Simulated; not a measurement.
## Tb: Tb → La

The reference is Tb in the hcp (Mg type) structure (space group P6_3/mmc, No. 194; a = 3.471 Å, c = 5.571 Å; ferromagnetic).

The change: full substitution Tb → La, then cell and atoms are relaxed, without spin polarisation. The hcp stacking is kept from Tb; La metal itself is double-hcp at ambient conditions.

All numbers come from PBEsol, spin-orbit coupling left out, earlier PAW set. Settings: 15×15×8 k-points, 0.05 eV Fermi–Dirac smearing, for the changed cell.

```yaml
volume_per_atom: 34.46 Å³ (base 29.06 Å³)
density: 6.69 g/cm³ (base 9.08 g/cm³)
lattice_parameter_a: 3.641 Å (base 3.471 Å)
c/a ratio: 1.648 (base 1.605)
space_group: P6_3/mmc (No. 194) (base P6_3/mmc (No. 194))
```

Final structure:

```xyz
2
Lattice="3.6414 0.0000 0.0000 -1.8207 3.1535 0.0000 0.0000 0.0000 6.0019" Properties=species:S:1:pos:R:3 pbc="T T T"
La     0.0000     2.1023     4.5014
La     1.8207     1.0512     1.5005
```

Cost of the whole job for the changed cell (relaxation, final SCF and bands): roughly 2.9 core-minutes.

For Tb, other magnetic orders were not ruled out. Its 4f electrons are in the valence with no U and their state was not checked, so its volume and moment can be off, and with them the change in volume to La. No phonon test of stability was made.
